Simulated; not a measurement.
Input and output of a self-consistent single point for Zn3N2 (Ia-3, 40 atoms in the cell) (unnamed code)

Level of theory: PBE, PAW files (plane waves; the unnamed code).

This input was run:

Unnamed-code input:
```yaml
crystal:
  lattice:
    - [-4.81047700, 4.81047700, 4.81047700]
    - [4.81047700, -4.81047700, 4.81047700]
    - [4.81047700, 4.81047700, -4.81047700]
  atoms:
    - { symbol: N, position_ang: [2.40523850, 2.40523850, 2.40523850] }
    - { symbol: N, position_ang: [-2.40523850, 2.40523850, 2.40523850] }
    - { symbol: N, position_ang: [2.40523850, 2.40523850, -2.40523850] }
    - { symbol: N, position_ang: [2.40523850, -2.40523850, 2.40523850] }
    - { symbol: N, position_ang: [4.48817504, 0.00000000, 2.40523850] }
    - { symbol: N, position_ang: [0.32230196, 0.00000000, 7.21571550] }
    - { symbol: N, position_ang: [2.40523850, 4.48817504, -0.00000000] }
    - { symbol: N, position_ang: [7.21571550, 0.32230196, 0.00000000] }
    - { symbol: N, position_ang: [-0.00000000, 2.40523850, 4.48817504] }
    - { symbol: N, position_ang: [0.00000000, 7.21571550, 0.32230196] }
    - { symbol: N, position_ang: [0.32230196, 4.81047700, 2.40523850] }
    - { symbol: N, position_ang: [4.48817504, 4.81047700, -2.40523850] }
    - { symbol: N, position_ang: [2.40523850, 0.32230196, 4.81047700] }
    - { symbol: N, position_ang: [-2.40523850, 4.48817504, 4.81047700] }
    - { symbol: N, position_ang: [4.81047700, 2.40523850, 0.32230196] }
    - { symbol: N, position_ang: [4.81047700, -2.40523850, 4.48817504] }
    - { symbol: Zn, position_ang: [3.75698254, 1.47104387, 3.68674957] }
    - { symbol: Zn, position_ang: [5.86397146, 3.33943313, 3.68674957] }
    - { symbol: Zn, position_ang: [1.05349446, 1.47104387, 5.93420443] }
    - { symbol: Zn, position_ang: [-1.05349446, 3.33943313, 5.93420443] }
    - { symbol: Zn, position_ang: [3.68674957, 3.75698254, 1.47104387] }
    - { symbol: Zn, position_ang: [3.68674957, 5.86397146, 3.33943313] }
    - { symbol: Zn, position_ang: [5.93420443, 1.05349446, 1.47104387] }
    - { symbol: Zn, position_ang: [5.93420443, -1.05349446, 3.33943313] }
    - { symbol: Zn, position_ang: [1.47104387, 3.68674957, 3.75698254] }
    - { symbol: Zn, position_ang: [3.33943313, 3.68674957, 5.86397146] }
    - { symbol: Zn, position_ang: [1.47104387, 5.93420443, 1.05349446] }
    - { symbol: Zn, position_ang: [3.33943313, 5.93420443, -1.05349446] }
    - { symbol: Zn, position_ang: [1.05349446, 3.33943313, 1.12372743] }
    - { symbol: Zn, position_ang: [-1.05349446, 1.47104387, 1.12372743] }
    - { symbol: Zn, position_ang: [3.75698254, 3.33943313, -1.12372743] }
    - { symbol: Zn, position_ang: [5.86397146, 1.47104387, -1.12372743] }
    - { symbol: Zn, position_ang: [1.12372743, 1.05349446, 3.33943313] }
    - { symbol: Zn, position_ang: [1.12372743, -1.05349446, 1.47104387] }
    - { symbol: Zn, position_ang: [-1.12372743, 3.75698254, 3.33943313] }
    - { symbol: Zn, position_ang: [-1.12372743, 5.86397146, 1.47104387] }
    - { symbol: Zn, position_ang: [3.33943313, 1.12372743, 1.05349446] }
    - { symbol: Zn, position_ang: [1.47104387, 1.12372743, -1.05349446] }
    - { symbol: Zn, position_ang: [3.33943313, -1.12372743, 3.75698254] }
    - { symbol: Zn, position_ang: [1.47104387, -1.12372743, 5.86397146] }
kpoints:
  mp_grid: { grid: [3, 3, 3] }
hamiltonian:
  xc: pbe
  pseudopotentials: { paw: { folder: ./paw }, kind: paw }
scf:
  occupations: { method: cold, width: 0.1 }
output:
  forces: true
  eigenvalues: true
  stress: true
```

Log, with long lists cut:

```
WARN basis.ecutwfc = 420 eV, the default
WARN dft: RAYON_NUM_THREADS=1 ignored (pool sized by the plan → 1); use --threads N
Pseudopotentials: kind: paw
Pseudopotential: N, paw, valence charge 5
Pseudopotential: Zn, paw, valence charge 12
Crystal: 40 atoms, lattice volume = 445.271 Å³
Basis set: ecut = 420 eV, 8685 PW (Γ), exchange–correlation on 120×120×120 points (8 copies of the dense FFT grid, shifted against one another)
Bands: 224, of which v1, the nominal top of the filled ones, is band 184 counted from 1 (183 counted from 0)
Symmetry: 24 space group operations
Space group: Ia-3 (ITA 206), of the structure as read, at distance tolerance 7.6e-5 Å
k-points: 4 of 27
Initial density: superposition of atomic densities (chi_scale 0.1, normalization cell, long waves kept (reshape's long-wave potential 0.01 eV rms))
Initial wavefunctions: pseudopotential atomic-orbital guess
Eigensolver: davidson
Functional: x = pbe(κ = 0.804, μ = 0.2195149727645171), c = pbe(β = 0.06672455060314922)
SCF iter   1: F=—  HF=-85799.300521 eV  |F-HF|=—  |Δ(HF+E_count)|=         —  Δρ=6.84e-2  dr2=2.18e1  ethr=3.10e-3  ⟨swp⟩=5.2  Hψ=3819  notcnv=0  defer=72
all-band conjugate gradients solve this SCF's bands
preconditioner: auto → Resta (q_TF=auto, 2.643 Å⁻¹)
SCF iter   2: F=—  HF=-85795.045980 eV  |F-HF|=—  |Δ(HF+E_count)|=    4.26e0  S|Δr|=   3.36e-3  Δρ=3.13e-2  dr2=5.64e0  ethr=3.10e-3  ⟨swp⟩=3.0  Hψ=1786  notcnv=0  defer=138
SCF iter   3: F=—  HF=-85793.949991 eV  |F-HF|=—  |Δ(HF+E_count)|=    1.10e0  S|Δr|=    0.00e0  Δρ=1.51e-2  dr2=6.15e-1  ethr=1.53e-3  ⟨swp⟩=2.0  Hψ=1507  notcnv=0  defer=138
SCF iter   4: F=—  HF=-85793.719423 eV  |F-HF|=—  |Δ(HF+E_count)|=   2.31e-1  S|Δr|=    0.00e0  Δρ=4.86e-3  dr2=8.57e-2  ethr=1.67e-4  ⟨swp⟩=2.0  Hψ=1726  notcnv=0  defer=138
SCF iter   5: F=—  HF=-85793.718307 eV  |F-HF|=—  |Δ(HF+E_count)|=   1.12e-3  S|Δr|=    0.00e0  Δρ=1.05e-3  dr2=5.81e-3  ethr=2.33e-5  ⟨swp⟩=2.0  Hψ=1444  notcnv=0  defer=138
SCF iter   6: F=—  HF=-85793.721776 eV  |F-HF|=—  |Δ(HF+E_count)|=   3.47e-3  S|Δr|=    0.00e0  Δρ=2.51e-4  dr2=3.60e-4  ethr=1.58e-6  ⟨swp⟩=2.0  Hψ=1491  notcnv=0  defer=138
SCF iter   7: F=—  HF=-85793.721909 eV  |F-HF|=—  |Δ(HF+E_count)|=   1.33e-4  S|Δr|=    0.00e0  Δρ=5.37e-5  dr2=1.38e-5  ethr=9.79e-8  ⟨swp⟩=2.0  Hψ=1491  notcnv=0  defer=138
SCF iter   8: F=—  HF=-85793.722263 eV  |F-HF|=—  |Δ(HF+E_count)|=   3.54e-4  S|Δr|=    0.00e0  Δρ=3.82e-5  dr2=4.65e-6  ethr=3.75e-9  ⟨swp⟩=2.0  Hψ=1492  notcnv=0  defer=138
SCF iter   9: F=—  HF=-85793.722264 eV  |F-HF|=—  |Δ(HF+E_count)|=   3.32e-7  S|Δr|=    0.00e0  Δρ=8.39e-6  dr2=3.45e-7  ethr=1.26e-9  ⟨swp⟩=2.0  Hψ=1373  notcnv=0  defer=138
SCF iter  10: F=-85793.722264 eV  HF=-85793.722264 eV  |F-HF|=4.67e-9  |Δ(HF+E_count)|=   1.01e-7  S|Δr|=    0.00e0  Δρ=2.65e-6  dr2=4.04e-8  ethr=2.72e-11  ⟨swp⟩=12.8  Hψ=5458  notcnv=0
SCF 1 converged in 10 iterations: F = -85793.722264 eV  dr2 = 4.04e-8
SCF converged after 10 iterations
Stability not checked (fill_not_monotonic)
Free energy (F): -85793.722264 eV
Harris-Foulkes:  -85793.722264 eV  (|F-HF|=4.67e-9)
Internal energy: -85793.729403 eV  (E = F + TS)
E sigma→0 (E₀):  -85793.724644 eV
Entropy (-TS):   0.007139 eV (0.178 meV/atom)
Fermi energy:    10.617729 eV
Step filling:    the computed levels leave a gap of 0.0000 eV = 0.0 smearing widths
--- Per-component energies (eV) ---
  E_band       = 1644.951709
  E_kinetic    = 5596.260903
  E_local      = -45514.919149  (includes V_loc(G=0)·N_el)
  E_nonlocal   = 20299.845825
  E_hartree    = 17066.699412
  E_xc         = -2835.847986
  E_vxc        = -2435.124084  (∫ρ·V_xc dr)
  E_paw        = -47613.506699  (= ΣΔE_a)
  E_vpaw       = -10434.504056  (= ΣTr[D̂ρ^β])
  E_aug_tail   = 0.007149  (compensation charges beyond the density's cutoff)
  E_ewald      = -32792.268859
  E_smearing   = 0.007139  (= −TS)
  E_closure    = 0.000000  (closes the sum)
  Σ components = -85793.722264   (vs F -85793.722264, Δ=0.00e0)
--- Forces (eV/Å), atoms counted from 1 ---
  atom   1  N      0.00000000    -0.00000000     0.00000000
  atom   2  N      0.00000000    -0.00000000    -0.00000000
  atom   3  N      0.00000000    -0.00000000     0.00000000
  atom   4  N      0.00000000    -0.00000000     0.00000000
  atom   5  N      0.84558177     0.00000000    -0.00000000
  atom   6  N     -0.84558177     0.00000000    -0.00000000
   [... 29 lines left out ...]
  atom  36  Zn    -0.18638631    -0.38881161     0.45176953
  atom  37  Zn    -0.45176953     0.18638631    -0.38881161
  atom  38  Zn     0.45176953     0.18638631     0.38881161
  atom  39  Zn    -0.45176953    -0.18638631     0.38881161
  atom  40  Zn     0.45176953    -0.18638631    -0.38881161
  max |Σ_I F_I| component: 4.44e-16 eV/Å
--- Stress (GPa, compression-positive) ---
       10.861386      -0.000000      -0.000000
       -0.000000      10.861386       0.000000
        0.000000      -0.000000      10.861386
  P = ⅓ Tr σ = 10.8614 GPa (108.614 kbar)
  The stress holds the Pulay correction. Without it, at fixed plane waves, as pw.x and ABINIT print it: P = 10.4694 GPa
--- Band table (eV) ---
  k-point 0: bands = ["-5.1935", "-4.0860", "-4.0860", "-4.0124", "-4.0124", "-4.0124", "-3.9373", "-3.9373", "-3.9373", "-3.6332", "-3.6332", "-3.6332", "-3.5917", "-3.4434", "-3.4434", "-3.2695", "2.5506", "2.5506", "2.5506", "3.0014", "3.0014", [...]
  k-point 1: bands = ["-5.0011", "-4.5084", "-4.2353", "-4.2136", "-4.0702", "-4.0308", "-3.8061", "-3.7837", "-3.7110", "-3.5831", "-3.5583", "-3.5406", "-3.5330", "-3.4883", "-3.4507", "-3.3325", "2.6350", "2.6746", "2.6797", "2.8661", "2.9072", [...]
  k-point 2: bands = ["-4.6594", "-4.6594", "-4.6583", "-4.2932", "-3.9370", "-3.9370", "-3.7859", "-3.7265", "-3.7265", "-3.6322", "-3.5462", "-3.5462", "-3.4745", "-3.4317", "-3.4317", "-3.3927", "2.7581", "2.7581", "2.7752", "2.7752", "2.8524", [...]
  k-point 3: bands = ["-4.8183", "-4.3756", "-4.3620", "-4.3542", "-4.3504", "-4.0408", "-3.8149", "-3.8026", "-3.7481", "-3.7032", "-3.4859", "-3.4758", "-3.4404", "-3.3764", "-3.3708", "-3.3106", "2.7217", "2.7256", "2.8230", "2.8316", "2.9006", [...]
```

The run converged in 10 iterations.

The starting cell was generated: these elements placed on a structure prototype, without a prior relaxation; it need not be a known phase or ordering of this composition. Its lattice was rescaled by a random factor within 2.5 % of one. With a pressure of about 11 GPa the cell is away from its equilibrium volume at this level. The unnamed code's pressure includes its estimate of the finite-basis (Pulay) stress. The run gives no clean gap (levels at the Fermi energy touch, overlap or are partly filled at this smearing), which alone does not show that the compound is a metal.
